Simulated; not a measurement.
Base system: SrO in the rock salt structure (space group Fm-3m, No. 225; a = 5.122 Å). Axes: x, y, z lie along the cube axes.

Structures relaxed with PBEsol (plane waves to 420 eV, PAW, no spin-orbit coupling).

Base:

Simulated powder pattern, Cu Kα1, λ = 1.54056 Å (kinematic, ideal powder, no thermal factors, no anomalous dispersion; the 14 strongest lines at most, above 2 %, up to 2θ = 90°):

```tsv
2θ (°)	I/Imax (%)	hkl
30.19	90	(111)
35.01	100	(200)
50.34	67	(220)
59.83	42	(311)
62.79	22	(222)
73.95	10.0	(400)
81.91	18	(331)
84.52	28	(420)
```

Now apply this change: tensile biaxial strain of 1.00 % in the plane normal to [001], as in epitaxy on a mismatched substrate; the out-of-plane cell vector and the atoms relax.

Question: How do the reflections move or split?

Answer: 
Simulated powder pattern, Cu Kα1, λ = 1.54056 Å (kinematic, ideal powder, no thermal factors, no anomalous dispersion; the 14 strongest lines at most, above 2 %, up to 2θ = 90°):

| 2θ (°) | I/Imax (%) | hkl |
|---|---|---|
| 30.04 | 100 | (111) |
| 34.65 | 75 | (200) |
| 35.19 | 36 | (002) |
| 49.81 | 25 | (220) |
| 50.22 | 49 | (202) |
| 59.27 | 31 | (311) |
| 60.00 | 15 | (113) |
| 62.45 | 25 | (222) |
| 73.10 | 7.5 | (400) |
| 81.01 | 6.8 | (331) |
| 81.64 | 13 | (313) |
| 83.49 | 11 | (420) |
| 83.81 | 11 | (402) |
| 84.75 | 10 | (204) |

The indices refer to the base's conventional cell; one index is shown for lines that coincide. The space group is now I4/mmm (No. 139).

No phonon test of stability was made.

The program is a code for electronic structure.
